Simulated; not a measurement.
## Carrier doping in hypothetical P6_422 GaN

Take GaN (space group P6_422, No. 181; a = 3.164 Å, c = 7.439 Å; a hypothetical phase, not in the database extracts checked) as the base.

Carriers are added at fixed cell with a uniform background; the Fermi–Dirac width is that of 300 K.

All numbers come from DFT with PBE, PAW potentials and a 420 eV plane-wave cutoff, no SOC.

Notes on the quantities. Fermi level from band edge: Fermi level relative to the doped band's edge (positive inside the band; to 0.05 eV).

```
change                    Fermi level from band edge  gap between the host's bands    gap character
------------------------  --------------------------  ----------------------------  ---------------
undoped                                            –                       1.20 eV      direct at Γ
electrons 2.0×10^21 cm⁻³                    +1.80 eV                       1.17 eV      direct at Γ
electrons 3.0×10^21 cm⁻³                    +2.00 eV                       1.17 eV      direct at Γ
electrons 1.0×10^22 cm⁻³                    +2.50 eV                       1.12 eV      direct at Γ
electrons 2.0×10^22 cm⁻³                    +2.85 eV                       1.06 eV      direct at Γ
holes 2.0×10^21 cm⁻³                        +0.20 eV                       1.23 eV      direct at Γ
holes 3.0×10^21 cm⁻³                        +0.25 eV                       1.25 eV      direct at Γ
holes 1.0×10^22 cm⁻³                        +0.45 eV                       1.35 eV                –
holes 2.0×10^22 cm⁻³                        +0.65 eV                       1.51 eV  indirect, A → Γ
```

Charged cell with a jellium background: band edges are those of the host's band count, energies are not comparable with the neutral cell, and many-body gap narrowing is missing. No phonon test of stability was made. The base started in P3_121 and relaxed to P6_422 at this level.
